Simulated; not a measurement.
A self-consistent single point of Sn (Immm, 1 atom in the cell) with the unnamed code.

Method of the run: PBEsol, default PAW files made with PBE (plane waves; the unnamed code).

```xyz
1
Lattice="-1.6963 1.9605 2.1142 1.6963 -1.9605 2.1142 1.6963 1.9605 -2.1142" Properties=species:S:1:pos:R:3 pbc="T T T"
Sn     0.0000     0.0000     0.0000
```

Reference input (self-consistent single point, DFT, PBEsol, plane waves, default PAW files made with PBE): basis.ecutwfc = 420 eV; kpoints.mp_grid.grid = 13 13 13; hamiltonian.xc = pbesol; hamiltonian.pseudopotentials = {kind: paw} (the program's default PAW files); scf.occupations.method = fermi_dirac; scf.occupations.width = 0.1 eV. This run's input differs from it in these lines:

Unnamed-code input:
```diff
@@ -12,3 +12,4 @@
   mp_grid:
-    grid: [13, 13, 13]
+    grid: [11, 11, 11]
+    shift: [0.5, 0.5, 0.5]
 hamiltonian:
```

The program printed (abridged):

```
SCF iter   1: F=—  HF=-5949.750033 eV  |F-HF|=—  |Δ(HF+E_count)|=         —  Δρ=2.52e-3  dr2=1.01e-3  ethr=1.77e-3  ⟨swp⟩=5.0  Hψ=13894  notcnv=0
all-band conjugate gradients solve this SCF's bands
preconditioner: auto → none
SCF iter   2: F=—  HF=-5949.749042 eV  |F-HF|=—  |Δ(HF+E_count)|=   9.91e-4  Δρ=1.45e-3  dr2=3.69e-4  ethr=7.22e-6  ⟨swp⟩=1.8  Hψ=4303  notcnv=0
SCF iter   3: F=—  HF=-5949.748944 eV  |F-HF|=—  |Δ(HF+E_count)|=   9.71e-5  Δρ=5.66e-4  dr2=6.36e-5  ethr=2.63e-6  ⟨swp⟩=2.0  Hψ=3866  notcnv=0
SCF iter   4: F=—  HF=-5949.748888 eV  |F-HF|=—  |Δ(HF+E_count)|=   5.66e-5  Δρ=7.44e-5  dr2=1.03e-6  ethr=4.54e-7  ⟨swp⟩=2.0  Hψ=3860  notcnv=0
iter 5 did not close the SCF: its close was put off for the readings that it lacked (scf_convergence_deferred on its scf_iter line)
SCF iter   5: F=-5949.748887 eV  HF=-5949.748887 eV  |F-HF|=7.14e-9  |Δ(HF+E_count)|=   1.05e-6  Δρ=7.11e-6  dr2=6.76e-9  ethr=7.38e-9  ⟨swp⟩=2.0  Hψ=3871  notcnv=0
SCF iter   6: F=-5949.748887 eV  HF=-5949.748887 eV  |F-HF|=5.26e-9  |Δ(HF+E_count)|=  1.80e-10  Δρ=4.00e-6  dr2=3.90e-9  ethr=4.83e-11  ⟨swp⟩=2.4  Hψ=8644  notcnv=0
SCF 1 converged in 6 iterations: F = -5949.748887 eV  dr2 = 3.90e-9
Free energy (F): -5949.748887 eV
Internal energy: -5949.729212 eV  (E = F + TS)
E sigma→0 (E₀):  -5949.739050 eV
Entropy (-TS):   -0.019675 eV (-19.675 meV/atom)
Fermi energy:    10.196747 eV
--- Forces (eV/Å), atoms counted from 1 ---
  atom   1  Sn     0.00000000     0.00000000    -0.00000000
--- Stress (GPa, compression-positive) ---
       -2.918033      -0.000000       0.000000
       -0.000000      -2.830733       0.000000
        0.000000       0.000000      -3.453468
  P = ⅓ Tr σ = -3.0674 GPa (-30.674 kbar)
  The stress holds the Pulay correction. Without it, at fixed plane waves, as pw.x and ABINIT print it: P = -3.0997 GPa
```

The run converged in 6 iterations. Against the reference run the free energy falls by 1.9 meV/atom and the pressure goes from -2.97 to -3.07 GPa, mostly because the xx stress (positive for compression) goes from -2.61 to -2.92 GPa.

The starting cell comes from a database of computed structures (which also holds hypothetical and non-ambient phases and stackings), without a prior relaxation at this level. Its lattice was rescaled by up to half a per cent. The unnamed code's pressure includes its estimate of the finite-basis (Pulay) stress.
